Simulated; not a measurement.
```
CELL_PARAMETERS angstrom
      3.99401     0.00000     0.00000
      0.00000     3.99401     0.00000
      0.00000     0.00000     3.99401
ATOMIC_POSITIONS crystal
  K  0.00000 0.00000 0.00000
  Nb 0.50000 0.50000 0.50000
  O  0.00000 0.50000 0.50000
  O  0.50000 0.50000 0.00000
  O  0.50000 0.00000 0.50000
```

No spin polarisation.

Calculations: unnamed code, PBE, PAW, cutoff 420 eV, no SOC. Settings: 8×8×8 k-points, 0.05 eV Fermi–Dirac smearing.

### Question
Predict the band gap, gap character, smallest direct gap and width of the top valence band.

### Answer
The band gap is 1.58 eV, the gap character is indirect, R → Γ and the smallest direct gap comes out as 2.23 eV. The width of the top valence band comes out as 1.07 eV.

Load acts through the strain it causes; cell and atoms are relaxed under it. No phonon test of stability was made. The cell was made from KNbO3 in the cubic perovskite structure (space group Pm-3m, No. 221) by this change: pressure 4.5 GPa. Many cubic perovskites are stable only at high temperature; tilts and polar distortions were not tested. This is not the structure that KNbO3 has at room temperature and ambient pressure.
